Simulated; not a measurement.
A free linear chain of Rh atoms, stretched and compressed along its axis from its relaxed period of 4.482 Å, which holds two evenly spaced atoms. Symmetry keeps the spacing even at each length.

These are PBE (plane waves to 420 eV, PAW) values and carry that method's errors. Mesh 1×1×66. Collinear spin, started with parallel moments, and moments remain. Periodic along z alone, with about 11 Å of vacuum beside it. A hypothetical model. It keeps the symmetry and period of its start, so it need not be a minimum against all distortions. Pairing along the axis, which can open a gap, is among the distortions not tried. Fermi–Dirac width 0.02 eV. Buckling under compression is shut out by symmetry and the short period. Energies are free energies at a Fermi–Dirac width of 0.02 eV, from the unstrained cell.

```json
[
 {"strain (%)": "-3.0", "energy (meV a period)": "+80", "axial force (nN)": "-2.03"},
 {"strain (%)": "-1.5", "energy (meV a period)": "+19", "axial force (nN)": "-0.92"},
 {"strain (%)": "0.0", "energy (meV a period)": "0", "axial force (nN)": "0.00"},
 {"strain (%)": "+1.5", "energy (meV a period)": "+17", "axial force (nN)": "+0.78"},
 {"strain (%)": "+3.0", "energy (meV a period)": "+64", "axial force (nN)": "+1.44"}
]
```

The slope of the force at zero strain is 57 nN.
